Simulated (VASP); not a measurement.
TiC: shear stress against shear

TiC (rock salt, Fm-3m, 10.178 Å³/atom and stress up to 0.10 GPa in the relaxed cell, cube axes along x, y and z) under an engineering shear γ in the xy plane. PBE in VASP (plane waves, PAW), 600 eV, 18×18×18 Γ-centred mesh, Methfessel-Paxton smearing 0.10 eV; ions are relaxed, or left where forces stay under 0.02 eV/Å, within the symmetry of each cell. Stress is positive for a compressed cell.

Here s stands for strain and y for shear stress.

| strain (%) | shear stress (GPa) |
|---|---|
| 0.00 | 0.00 |
| 0.50 | -0.81 |
| 1.00 | -1.62 |
| 1.50 | -2.44 |
| 3.00 | ? |

Q: Fit y against s with a straight line, and predict the withheld value at s = 3.00.

A: Means: s 0.75000, y -1.218. About the means, the sum of products is -2.0325 and the sum of squares of s is 1.2500; the slope is their ratio. Least squares gives y = 0.002 - 1.6260·s. Residuals (row less fit): -0.002, 0.001, 0.004, -0.003; standard error 0.004 (degrees of freedom: 2). The slope gives the elastic constant C44 = about 160 GPa. At the withheld row, y = 0.002 - 1.6260 × 3.0 = -4.876 GPa. The calculation gives -4.97 GPa, 0.094 GPa below the prediction (1.9 % of the range of y in the table). The row lies outside the fitted rows, so this is an extrapolation. The scatter of the fitted rows lies at the last printed digit.

A polynomial of degree 3 through the 6 other runs of the series gives -4.97 there, so most of the miss is curvature that the fit leaves out. In a metal these values are sensitive to mesh and smearing; energies are taken to zero smearing, stresses follow the free energy. The runs aren't spin-polarised. Rows are the converged runs of the series near zero and its far end; series whose fitted rows scatter by over a few per cent of the range, as at a crossing or softening among them, aren't shown in this form, nor equations of state whose B0' disagrees with the runs' pressures. Most that stay on the fit to the last digits aren't either.
